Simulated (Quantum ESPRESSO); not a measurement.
## A self-consistent single point of ZrB₂ (P6/mmm, 3 atoms in the cell) with Quantum ESPRESSO

Method: PBE, SSSP 1.1.2 efficiency (PBE) pseudopotentials (plane waves; Quantum ESPRESSO).

Input:

```fortran
&control
 calculation = 'scf',
 prefix = 'ZrB2',
 outdir = './tmp/',
 pseudo_dir = './',
 tprnfor = .true.,
 tstress = .true.,
/
&system
 ibrav = 0,
 nat = 3,
 ntyp = 2,
 ecutwfc = 40,
 ecutrho = 320,
 occupations = 'smearing',
 smearing = 'fermi-dirac',
 degauss = 0.0073499,
/
&electrons
 conv_thr = 1.0e-11,
 mixing_beta = 0.5,
/
ATOMIC_SPECIES
Zr    91.2240  Zr_pbe_v1.uspp.F.UPF
B     10.8100  b_pbe_v1.4.uspp.F.UPF
ATOMIC_POSITIONS angstrom
Zr    0.000000000    0.000000000    0.000000000
B     0.000000000    1.839741200    1.786852000
B     1.593262616    0.919870600    1.786852000
K_POINTS automatic
16 16 12  0 0 0
CELL_PARAMETERS angstrom
   3.186525231     0.000000000     0.000000000
  -1.593262616     2.759611800     0.000000000
   0.000000000     0.000000000     3.573704000
```

The program printed (abridged):

```
     Message from routine setup:
     using ibrav=0 with symmetry is DISCOURAGED, use correct ibrav instead
     G-vector sticks info
     --------------------
     sticks:   dense  smooth     PW     G-vecs:    dense   smooth      PW
     Sum         805     397    121                20535     7215    1299

     bravais-lattice index     =            0
     lattice parameter (alat)  =       6.0217  a.u.
     unit-cell volume          =     212.0706 (a.u.)^3
     number of atoms/cell      =            3
     number of atomic types    =            2
     number of electrons       =        18.00
     number of Kohn-Sham states=           13
     kinetic-energy cutoff     =      40.0000  Ry
     charge density cutoff     =     320.0000  Ry
     scf convergence threshold =      1.0E-11
     mixing beta               =       0.5000
     number of iterations used =            8  plain     mixing
     Exchange-correlation=  SLA  PW   PBX  PBC
                           (   1   4   3   4   0   0   0)

     crystal axes: (cart. coord. in units of alat)
               a(1) = (   1.000000   0.000000   0.000000 )
               a(2) = (  -0.500000   0.866025   0.000000 )
               a(3) = (   0.000000   0.000000   1.121505 )

     reciprocal axes: (cart. coord. in units 2 pi/alat)
               b(1) = (  1.000000  0.577350 -0.000000 )
               b(2) = (  0.000000  1.154701  0.000000 )
               b(3) = (  0.000000 -0.000000  0.891659 )

     ./Zr_pbe_v1.uspp.F.UPF
     Pseudo is Ultrasoft + core correction, Zval = 12.0
     Using radial grid of  887 points,  6 beta functions with:
     Q(r) pseudized with  6 coefficients,  rinner =    1.200   1.200   1.200
                                                       1.200   1.200

     ./b_pbe_v1.4.uspp.F.UPF
     Pseudo is Ultrasoft + core correction, Zval =  3.0
     Using radial grid of  781 points,  4 beta functions with:
     Q(r) pseudized with  8 coefficients,  rinner =    1.100   1.100   1.100

     atomic species   valence    mass     pseudopotential
     Zr               12.00    91.22400     Zr( 1.00)
     B                 3.00    10.81000     B ( 1.00)

     24 Sym. Ops., with inversion, found

   Cartesian axes

     site n.     atom                  positions (alat units)
         1        Zr     tau(   1) = (   0.0000000   0.0000000   0.0000000  )
         2        B      tau(   2) = (   0.0000000   0.5773503   0.5607525  )
         3        B      tau(   3) = (   0.5000000   0.2886751   0.5607525  )

     number of k points=   210  Fermi-Dirac smearing, width (Ry)=  0.0073

     Number of k-points >= 100: set verbosity='high' to print them.

     Dense  grid:    20535 G-vectors     FFT dimensions: (  36,  36,  40)

     Smooth grid:     7215 G-vectors     FFT dimensions: (  25,  25,  27)

     Initial potential from superposition of free atoms

     starting charge      17.9973, renormalised to      18.0000

     negative rho (up, down):  6.173E-02 0.000E+00

     Self-consistent Calculation

     iteration #  1     ecut=    40.00 Ry     beta= 0.50
     Davidson diagonalization with overlap
     ethr =  1.00E-02,  avg # of iterations =  2.0

     negative rho (up, down):  6.284E-02 0.000E+00

     total energy              =    -112.08050320 Ry
     estimated scf accuracy    <       0.25766980 Ry

     iteration #  2     ecut=    40.00 Ry     beta= 0.50
     Davidson diagonalization with overlap
     ethr =  1.43E-03,  avg # of iterations =  2.2

     negative rho (up, down):  6.351E-02 0.000E+00

     total energy              =    -112.15615889 Ry
     estimated scf accuracy    <       0.04045988 Ry

     iteration #  3     ecut=    40.00 Ry     beta= 0.50
     Davidson diagonalization with overlap
     ethr =  2.25E-04,  avg # of iterations =  2.0

     negative rho (up, down):  6.409E-02 0.000E+00

     total energy              =    -112.16376918 Ry
     estimated scf accuracy    <       0.00078000 Ry

   [... 6 blocks of this kind left out ...]

     iteration # 10     ecut=    40.00 Ry     beta= 0.50
     Davidson diagonalization with overlap
     ethr =  4.32E-13,  avg # of iterations =  2.9

     negative rho (up, down):  6.420E-02 0.000E+00

     total energy              =    -112.16394671 Ry
     estimated scf accuracy    <          5.4E-11 Ry

     iteration # 11     ecut=    40.00 Ry     beta= 0.50
     Davidson diagonalization with overlap
     ethr =  3.03E-13,  avg # of iterations =  2.0

     negative rho (up, down):  6.420E-02 0.000E+00

     End of self-consistent calculation

     Number of k-points >= 100: set verbosity='high' to print the bands.

     the Fermi energy is    15.5417 ev

!    total energy              =    -112.16394671 Ry
     estimated scf accuracy    <          2.2E-13 Ry
     smearing contrib. (-TS)   =      -0.00064814 Ry
     internal energy E=F+TS    =    -112.16329856 Ry

     The total energy is F=E-TS. E is the sum of the following terms:
     one-electron contribution =      -4.90223960 Ry
     hartree contribution      =      12.50907172 Ry
     xc contribution           =     -23.88513391 Ry
     ewald contribution        =     -95.88499677 Ry

     convergence has been achieved in  11 iterations

     negative rho (up, down):  6.420E-02 0.000E+00

     Forces acting on atoms (cartesian axes, Ry/au):

     atom    1 type  1   force =     0.00000000    0.00000000    0.00000000
   [... zero for the other atoms too ...]

     Total force =     0.000000     Total SCF correction =     0.000000

     negative rho (up, down):  6.420E-02 0.000E+00
          total   stress  (Ry/bohr**3)                   (kbar)     P=      -43.86
  -0.00027865  -0.00000000   0.00000000          -40.99       -0.00        0.00
  -0.00000000  -0.00027865   0.00000000           -0.00      -40.99        0.00
   0.00000000   0.00000000  -0.00033706            0.00        0.00      -49.58

   JOB DONE.
```

The run converged in 11 iterations.

The starting cell comes from a database of computed structures (which also holds hypothetical and non-ambient phases and stackings), without a prior relaxation at this level. Its lattice was rescaled by a random factor within 2.5 % of one. With a pressure of about -4 GPa the cell is away from its equilibrium volume at this level.

Cost on one core of a shared machine: roughly 40 s.
